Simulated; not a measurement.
Base system: PbTe in the rock salt structure (space group Fm-3m, No. 225; a = 6.442 Å). Axes: x, y, z lie along the cube axes.

All numbers come from PBEsol (PAW, without spin-orbit coupling), earlier PAW set.

Base values:

```
Item                             Value
-----------------------------  -------
Band gap                       0.65 eV
Shortest interatomic distance  3.221 Å
```

Perturbation: a free-standing slab of 2 layers (4 atoms, 2 a layer) is cut normal to the z axis, with 15 Å of vacuum and the in-plane cell held at bulk.

Question: What does the calculation give for the band gap, excess energy per area of both faces, gap character and shortest interatomic distance after the change?

Answer: The band gap rises by 0.514 eV (0.65 eV → 1.17 eV); the excess energy per area of both faces (slab less bulk energy over the cell's area: twice a surface energy) amounts to 0.37 J/m²; the gap character comes out as direct at k = (0, 0.429, 0) in the run's primitive reciprocal basis; the shortest interatomic distance drops by 0.2305 Å (3.221 Å → 2.991 Å).

Slab and bulk use different k-meshes, which limits the precision of the excess energy. Spin-orbit coupling, missing from the scalar runs, can matter with Pb and Te. Whether these cells are dynamically stable was not tested. Labels are those of the standard path for the cell's own space group.
